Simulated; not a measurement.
Consider MgO (space group R-3m, No. 166; a = 2.9678 Å, c = 59.3760 Å (hexagonal axes); a cell from a computed database, its experimental status unchecked).

The change: the cell is scaled by 1.0556 in all directions, atoms relaxed at fixed cell.

Calculations: PBEsol, no spin-orbit coupling.

Base, band edges from the VBM (valence, conduction): Γ -0.01, 4.01; F -0.42, 6.36; S₂ -0.49, 7.41; S₀ -0.49, 7.41; L -0.46, 6.37; H₀ -0.49, 7.41; H₂ -0.49, 7.41; T -0.04, 4.09 eV.

Task: Give the band edges at the high-symmetry points of the new zone, measured from its valence-band maximum.

Result: 
```json
[
 {"point": "Γ", "valence edge (eV)": "-0.01", "conduction edge (eV)": "2.79"},
 {"point": "T", "valence edge (eV)": "-0.03", "conduction edge (eV)": "2.92"},
 {"point": "H₂", "valence edge (eV)": "-0.39", "conduction edge (eV)": "6.81"},
 {"point": "H₀", "valence edge (eV)": "-0.39", "conduction edge (eV)": "6.81"},
 {"point": "L", "valence edge (eV)": "-0.35", "conduction edge (eV)": "5.81"},
 {"point": "S₀", "valence edge (eV)": "-0.39", "conduction edge (eV)": "6.81"},
 {"point": "S₂", "valence edge (eV)": "-0.39", "conduction edge (eV)": "6.81"},
 {"point": "F", "valence edge (eV)": "-0.31", "conduction edge (eV)": "5.80"}
]
```

The gap is 2.79 eV, indirect, Γ–S₀ (17 % along) → Γ.

The cells carry an imposed strain or load. No phonon test of stability was made. This is not the structure that MgO has at room temperature and ambient pressure.
